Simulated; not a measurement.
**Effect of biaxial strain −3.97 %, plane normal [001], relaxed out of plane on YZnCuP2**

The reference is YZnCuP₂ (space group P3m1, No. 156; a = 3.919 Å, c = 6.453 Å; a cell from a computed database, its experimental status unchecked). Axes: x lies along a and z along c of the hexagonal cell.

The change: compressive biaxial strain of 3.97 % in the plane normal to [001], as in epitaxy on a mismatched substrate; the out-of-plane cell vector and the atoms relax.

Calculations: Kohn–Sham DFT with the PBEsol functional, run with PAW and 420 eV plane waves, spin-orbit coupling left out, earlier PAW set. Settings: 14×14×7 k-points, 0.05 eV Fermi–Dirac smearing.

The volume per atom decreases by 0.923 Å³ (17.17 Å³ → 16.24 Å³) and the space group is still P3m1 (No. 156). The shortest interatomic distance drops by 7.2 pm (235.7 pm → 228.5 pm) and the pressure (mean of the normal stresses, compression positive) goes from zero to 6.7 GPa. The band gap remains zero and the out-of-plane strain is +2.61 % (rough).

Without a gap, meshes like the base's 14×14×7 leave anisotropic stresses uncertain by several tenths of a GPa, and small strain energies with them. Stability against distortions was not tested. All final runs are without spin polarisation. A zero or small gap of YZnCuP2 can be the functional's error rather than a property of the material.
